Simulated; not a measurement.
Output of an unnamed-code run (abridged):

```
WARN basis.ecutwfc = 420 eV, the default
WARN dft: RAYON_NUM_THREADS=1 ignored (pool sized by the plan → 1); use --threads N
Pseudopotentials: kind: paw
Pseudopotential: N, paw, valence charge 5
Crystal: 4 atoms, lattice volume = 93.378 Å³
Basis set: ecut = 420 eV, 1819 PW (Γ), exchange–correlation on 60×60×80 points (8 copies of the dense FFT grid, shifted against one another)
Bands: 14, of which v1, the nominal top of the filled ones, is band 10 counted from 1 (9 counted from 0)
Symmetry: 16 space group operations
Space group: P42/mnm (ITA 136), of the structure as read, at distance tolerance 4.5e-5 Å
k-points: 30 of 144
PAW frozen core: N, regenerated for the run's functional, and the local potential with it
Initial density: superposition of atomic densities (chi_scale 0.1, normalization cell)
Initial wavefunctions: pseudopotential atomic-orbital guess
Eigensolver: davidson
Functional: x = pbesol(κ = 0.804, μ = 0.12345679012345678), c = pbesol(β = 0.046)
SCF iter   1: F=—  HF=-1515.122823 eV  |F-HF|=—  |Δ(HF+E_count)|=         —  Δρ=8.48e-2  dr2=3.30e0  ethr=3.10e-3  ⟨swp⟩=3.5  Hψ=1991  notcnv=0  defer=18
all-band conjugate gradients solve this SCF's bands
preconditioner: auto → none
SCF iter   2: F=—  HF=-1513.936756 eV  |F-HF|=—  |Δ(HF+E_count)|=    1.19e0  Δρ=3.33e-2  dr2=2.84e-1  ethr=3.10e-3  ⟨swp⟩=2.1  Hψ=1085  notcnv=0  defer=38
SCF iter   3: F=—  HF=-1513.859309 eV  |F-HF|=—  |Δ(HF+E_count)|=   7.74e-2  Δρ=8.09e-3  dr2=1.51e-2  ethr=1.42e-3  ⟨swp⟩=2.2  Hψ=675  notcnv=0  defer=53
SCF iter   4: F=—  HF=-1513.856523 eV  |F-HF|=—  |Δ(HF+E_count)|=   2.79e-3  Δρ=3.81e-4  dr2=2.68e-5  ethr=7.56e-5  ⟨swp⟩=2.6  Hψ=780  notcnv=0  defer=60
SCF iter   5: F=—  HF=-1513.856585 eV  |F-HF|=—  |Δ(HF+E_count)|=   6.14e-5  Δρ=7.14e-5  dr2=1.28e-6  ethr=1.34e-7  ⟨swp⟩=2.0  Hψ=659  notcnv=0
SCF iter   6: F=-1513.856587 eV  HF=-1513.856587 eV  |F-HF|=1.63e-8  |Δ(HF+E_count)|=   2.44e-6  Δρ=9.36e-6  dr2=3.47e-8  ethr=5.00e-10  ⟨swp⟩=7.0  Hψ=2290  notcnv=0
SCF 1 converged in 6 iterations: F = -1513.856587 eV  dr2 = 3.47e-8
SCF converged after 6 iterations
Free energy (F): -1513.856587 eV
Harris-Foulkes:  -1513.856587 eV  (|F-HF|=1.63e-8)
Internal energy: -1513.856587 eV  (E = F + TS)
E sigma→0 (E₀):  -1513.856587 eV
Fermi energy:    -5.659817 eV
--- Per-component energies (eV) ---
  E_band       = -211.961891
  E_kinetic    = 487.288755
  E_local      = -1433.665413  (includes V_loc(G=0)·N_el)
  E_nonlocal   = 148.792069
  E_hartree    = 474.600251
  E_xc         = -222.953867
  E_vxc        = -282.395347  (∫ρ·V_xc dr)
  E_paw        = -492.483732  (= ΣΔE_a)
  E_vpaw       = -81.180594  (= ΣTr[D̂ρ^β])
  E_aug_tail   = 0.003242  (compensation charges beyond the density's cutoff)
  E_ewald      = -475.550289
  E_core_change = 0.112395  (= ΣΔE_core)
  E_smearing   = -0.000000  (= −TS)
  E_closure    = 0.000000  (closes the sum)
  Σ components = -1513.856587   (vs F -1513.856587, Δ=0.00e0)
--- Forces (eV/Å), atoms counted from 1 ---
  atom   1  N      2.18844160     2.18844160     0.00000000
  atom   2  N     -2.18844160    -2.18844160     0.00000000
  atom   3  N     -2.18844160     2.18844160     0.00000000
  atom   4  N      2.18844160    -2.18844160     0.00000000
  max |Σ_I F_I| component: 4.44e-16 eV/Å
--- Stress (GPa, compression-positive) ---
       -5.723045       0.000000       0.000000
        0.000000      -5.723045       0.000000
        0.000000       0.000000       0.254735
  P = ⅓ Tr σ = -3.7305 GPa (-37.305 kbar)
  The stress holds the Pulay correction. Without it, at fixed plane waves, as pw.x and ABINIT print it: P = -3.9536 GPa
--- Band table (eV; the first three rows and the last of 30) ---
  k-point 0: bands = ["-23.5252", "-23.4664", "-9.1148", "-9.1148", "-7.4873", "-6.9590", "-6.9590", "-6.8693", "-6.5598", "-5.8432", "1.1230", "1.9179", "2.2577", "2.2577"]
  k-point 1: bands = ["-23.5165", "-23.4749", "-9.1112", "-9.1112", "-7.4534", "-7.0929", "-6.9642", "-6.9642", "-6.3209", "-5.8906", "1.2297", "1.7905", "2.2528", "2.2528"]
  k-point 2: bands = ["-23.4956", "-23.4956", "-9.1076", "-9.1076", "-7.3291", "-7.3291", "-6.9694", "-6.9694", "-6.0489", "-6.0489", "1.5000", "1.5000", "2.2478", "2.2478"]
  k-point 29: bands = ["-23.4728", "-23.4728", "-9.4527", "-9.4527", "-7.3295", "-7.3295", "-7.1354", "-7.1354", "-5.6598", "-5.6598", "1.8923", "1.8923", "2.7550", "2.7550"]
```

The structure:

```xyz
4
Lattice="4.1474 0.0000 0.0000 0.0000 4.1474 0.0000 0.0000 0.0000 5.4288" Properties=species:S:1:pos:R:3 pbc="T T T"
N      3.7504     3.7504     0.0000
N      0.3970     0.3970     0.0000
N      2.4707     1.6767     2.7144
N      1.6767     2.4707     2.7144
```

Question: Reconstruct the input of this run.

Answer: Other spellings and defaults could give the same log, and not every line can be read from it. The input that was run (DFT, PBEsol, plane waves, PAW files made with PBE):

Unnamed-code input:
```yaml
crystal:
  lattice:
    - [4.147363, 0.000000, 0.000000]
    - [0.000000, 4.147363, 0.000000]
    - [0.000000, 0.000000, 5.428772]
  atoms:
    - { symbol: N, position_ang: [3.750377, 3.750377, 0.000000] }
    - { symbol: N, position_ang: [0.396986, 0.396986, 0.000000] }
    - { symbol: N, position_ang: [2.470667, 1.676696, 2.714386] }
    - { symbol: N, position_ang: [1.676696, 2.470667, 2.714386] }
kpoints:
  mp_grid: { grid: [6, 6, 4] }
hamiltonian:
  xc: pbesol
  pseudopotentials: { paw: { folder: ./paw }, kind: paw }
scf:
  occupations: { method: fixed }
output:
  forces: true
  eigenvalues: true
  stress: true
```

The starting cell comes from a database of computed structures (which also holds hypothetical and non-ambient phases and stackings), without a prior relaxation at this level. Its lattice was rescaled by a random factor within 2.5 % of one. The pressure of about -4 GPa comes mostly from stretched N–N bonds, whose forces pull the two atoms of each molecule together, so it doesn't by itself show how far the cell is from its equilibrium volume. Forces in this geometry exceed 1 eV/Å. The unnamed code's pressure includes its estimate of the finite-basis (Pulay) stress.

The unnamed code is a quantum-chemistry and plane-wave program.
